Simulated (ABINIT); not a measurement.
## ABINIT run on Sr5Si3 (I4/mcm, 16 atoms in the cell): self-consistent single point

Method: PBEsol, norm-conserving pseudopotentials (PseudoDojo nc-sr-04 PBEsol standard) (plane waves; ABINIT).

Input:

```
# Sr5Si3, PseudoDojo nc-sr-04 PBEsol standard
pp_dirpath "./"
pseudos "Sr.upf, Si.upf"
acell 3*1.0
rprim
       -11.9849907920   11.9849907920    6.2026348308
        11.9849907920  -11.9849907920    6.2026348308
        11.9849907920   11.9849907920   -6.2026348308
natom 16
ntypat 2
znucl 38 14
typat 1 1 1 1 1 1 1 1 1 1 2 2 2 2 2 2
xred
         0.7935700000    0.9156100000    0.7091800000
         0.2064300000    0.0843900000    0.2908200000
         0.9156100000    0.2064300000    0.1220400000
         0.0843900000    0.7935700000    0.8779600000
         0.7064300000    0.4156100000    0.1220400000
         0.2935700000    0.5843900000    0.8779600000
         0.5843900000    0.7064300000    0.2908200000
         0.4156100000    0.2935700000    0.7091800000
         0.2500000000    0.7500000000    0.5000000000
         0.7500000000    0.2500000000    0.5000000000
         0.3457500000    0.8457500000    0.1915000000
         0.6542500000    0.1542500000    0.8085000000
         0.8457500000    0.6542500000    0.5000000000
         0.1542500000    0.3457500000    0.5000000000
         0.2500000000    0.2500000000    0.0000000000
         0.7500000000    0.7500000000    0.0000000000
ecut 34
occopt 6
tsmear 0.1 eV
nband 77
kptopt 1
ngkpt 3 3 3
nshiftk 1
shiftk 0 0 0
nstep 60
tolvrs 1.0e-12
prtwf 0
prtden 0
```

Output (repeated stretches shortened):

```
 Symmetries : space group I4/m c m (#140); Bravais tI (body-center tetrag.)

 -outvars: echo values of preprocessed input variables --------
            acell      1.0000000000E+00  1.0000000000E+00  1.0000000000E+00 Bohr
             ecut      3.40000000E+01 Hartree
              ixc     -116133
         kptrlatt        3    0    0      0    3    0      0    0    3
          kptrlen      3.72158090E+01
            natom          16
            nband          77
            ngfft          96      96      96
             nkpt           6
            nstep          60
             nsym          16
           ntypat           2
           occopt           6
            rprim     -1.1984990792E+01  1.1984990792E+01  6.2026348308E+00
                       1.1984990792E+01 -1.1984990792E+01  6.2026348308E+00
                       1.1984990792E+01  1.1984990792E+01 -6.2026348308E+00
          spgroup         140
           tolvrs      1.00000000E-12
           tsmear      3.67493254E-03 Hartree
            typat      1  1  1  1  1  1  1  1  1  1  2  2  2  2  2  2
             xred      7.9357000000E-01  9.1561000000E-01  7.0918000000E-01
                       2.0643000000E-01  8.4390000000E-02  2.9082000000E-01
                       9.1561000000E-01  2.0643000000E-01  1.2204000000E-01
                       8.4390000000E-02  7.9357000000E-01  8.7796000000E-01
                       7.0643000000E-01  4.1561000000E-01  1.2204000000E-01
                       2.9357000000E-01  5.8439000000E-01  8.7796000000E-01
                       5.8439000000E-01  7.0643000000E-01  2.9082000000E-01
                       4.1561000000E-01  2.9357000000E-01  7.0918000000E-01
                       2.5000000000E-01  7.5000000000E-01  5.0000000000E-01
                       7.5000000000E-01  2.5000000000E-01  5.0000000000E-01
                       3.4575000000E-01  8.4575000000E-01  1.9150000000E-01
   [... lines left out ...]
                       1.5425000000E-01  3.4575000000E-01  5.0000000000E-01
                       2.5000000000E-01  2.5000000000E-01  0.0000000000E+00
                       7.5000000000E-01  7.5000000000E-01  0.0000000000E+00
            znucl       38.00000   14.00000

== DATASET  1 ==================================================================

 Real(R)+Recip(G) space primitive vectors, cartesian coordinates (Bohr,Bohr^-1):
 R(1)=-11.9849908 11.9849908  6.2026348  G(1)=  0.0000000  0.0417188  0.0806109
 R(2)= 11.9849908-11.9849908  6.2026348  G(2)=  0.0417188  0.0000000  0.0806109
 R(3)= 11.9849908 11.9849908 -6.2026348  G(3)=  0.0417188  0.0417188  0.0000000
 Unit cell volume ucvol=  3.5637860E+03 bohr^3
 Angles (23,13,12)=  9.67826887E+01  9.67826887E+01  1.39799651E+02 degrees

 getcut: wavevector=  0.0000  0.0000  0.0000  ngfft=  96  96  96
         ecut(hartree)=     34.000   => boxcut(ratio)=   2.02663

12 -116133 2 -1 1834                          pspcod,pspxc,lmax,lloc,mmax
     nproj     2     2     2

12 -116133 2 -1 1510                          pspcod,pspxc,lmax,lloc,mmax
     nproj     2     2     2

   2.13073219E+04                                ecore*ucvol(ha*bohr**3)

_setup2: Arith. and geom. avg. npw (full set) are   33742.704   33742.698
--- !BeginCycle
solver: {iscf: 7, nstep: 60, nline: 4, wfoptalg: 0, }
tolerances: {tolvrs: 1.00E-12, }
...

     iter   Etot(hartree)      deltaE(h)  residm     vres2
 ETOT  1  -367.27864834038    -3.673E+02 4.859E-02 2.825E+03
 ETOT  2  -367.55611891805    -2.775E-01 7.255E-03 2.416E+02
 ETOT  3  -367.56455849288    -8.440E-03 3.491E-03 9.053E+01
 ETOT  4  -367.56346349863     1.095E-03 1.312E-03 1.165E+02
 ETOT  5  -367.56597363194    -2.510E-03 1.062E-03 2.323E+01
 ETOT  6  -367.56655236664    -5.787E-04 5.145E-04 1.314E-02
 ETOT  7  -367.56655304257    -6.759E-07 3.943E-04 1.894E-03
 ETOT  8  -367.56655309209    -4.951E-08 3.251E-04 1.505E-03
 ETOT  9  -367.56655313425    -4.216E-08 2.683E-04 4.256E-05
 ETOT 10  -367.56655313531    -1.063E-09 1.751E-04 1.521E-06
 ETOT 11  -367.56655313534    -2.416E-11 2.213E-04 1.006E-07
 ETOT 12  -367.56655313533     8.299E-12 1.146E-04 7.793E-09
 ETOT 13  -367.56655313537    -4.081E-11 1.640E-04 2.344E-10
 ETOT 14  -367.56655313537     1.933E-12 8.144E-05 4.933E-13
 At SCF step   14       vres2   =  4.93E-13 < tolvrs=  1.00E-12 =>converged.

 Cartesian components of stress tensor (hartree/bohr^3)
  sigma(1 1)=  8.21024421E-05  sigma(3 2)=  0.00000000E+00
  sigma(2 2)=  8.21024421E-05  sigma(3 1)=  0.00000000E+00
  sigma(3 3)=  7.55587537E-05  sigma(2 1)=  0.00000000E+00

 ----iterations are completed or convergence reached----

 reduced coordinates (array xred) for   16 atoms
       0.793570000000      0.915610000000      0.709180000000
       0.206430000000      0.084390000000      0.290820000000
       0.915610000000      0.206430000000      0.122040000000
       0.084390000000      0.793570000000      0.877960000000
       0.706430000000      0.415610000000      0.122040000000
       0.293570000000      0.584390000000      0.877960000000
       0.584390000000      0.706430000000      0.290820000000
       0.415610000000      0.293570000000      0.709180000000
       0.250000000000      0.750000000000      0.500000000000
       0.750000000000      0.250000000000      0.500000000000
       0.345750000000      0.845750000000      0.191500000000
       0.654250000000      0.154250000000      0.808500000000
       0.845750000000      0.654250000000      0.500000000000
       0.154250000000      0.345750000000      0.500000000000
       0.250000000000      0.250000000000      0.000000000000
       0.750000000000      0.750000000000      0.000000000000
 cartesian forces (eV/Angstrom) at end:
    1      0.03502120677353     0.08652467975815     0.00000000000000
    2     -0.03502120677353    -0.08652467975815     0.00000000000000
    3     -0.08652467975815     0.03502120677353    -0.00000000000000
    4      0.08652467975815    -0.03502120677353     0.00000000000000
    5      0.03502120677353    -0.08652467975815     0.00000000000000
    6     -0.03502120677353     0.08652467975815     0.00000000000000
    7     -0.08652467975815    -0.03502120677353     0.00000000000000
    8      0.08652467975815     0.03502120677353    -0.00000000000000
    9     -0.00000000000000    -0.00000000000000     0.00000000000000
   10     -0.00000000000000    -0.00000000000000     0.00000000000000
   [... lines left out ...]
 Fermi (or HOMO) energy (hartree) =   0.18017   Average Vxc (hartree)=  -0.32444
   [... lines left out ...]
   2.00000    2.00000    2.00000    2.00000    2.00000    2.00000    2.00000    2.00000
   2.00000    2.00000    2.00000    2.00000    2.00000    2.00000    2.00000    2.00000
   2.00000    2.00000    2.04652    2.04652    1.97797    1.97797   -0.03579    0.00000
   0.00000    0.00000    0.00000    0.00000    0.00000    0.00000    0.00000    0.00000
   0.00000    0.00000    0.00000    0.00000    0.00000
 prteigrs : prtvol=0 or 1, do not print more k-points.

--- !EnergyTerms
comment             : Components of total free energy in Hartree
kinetic             :  1.00118387017437E+02
hartree             :  6.14045789391103E+01
xc                  : -9.19473946987141E+01
Ewald energy        : -2.46129596774996E+02
psp_core            :  5.97884442596613E+00
local_psp           : -2.51863154316642E+02
non_local_psp       :  5.48717029231980E+01
internal            : -3.67566632484640E+02
'-kT*entropy'       :  7.93492712078428E-05
total_energy        : -3.67566553135369E+02
total_energy_eV     : -1.00019945714636E+04
band_energy         : -4.48608097881945E+01
...

-Cartesian components of stress tensor (GPa)         [Pressure= -2.3514E+00 GPa]
- sigma(1 1)=  2.41553684E+00  sigma(3 2)=  0.00000000E+00
- sigma(2 2)=  2.41553684E+00  sigma(3 1)=  0.00000000E+00
- sigma(3 3)=  2.22301491E+00  sigma(2 1)=  0.00000000E+00

 Calculation completed.
```

The run converged in 14 iterations.

The starting cell comes from a database of computed structures (which also holds hypothetical and non-ambient phases and stackings), without a prior relaxation at this level. Its lattice was rescaled by a random factor within 2.5 % of one.

Cost on one core of a shared machine: roughly 30 min.
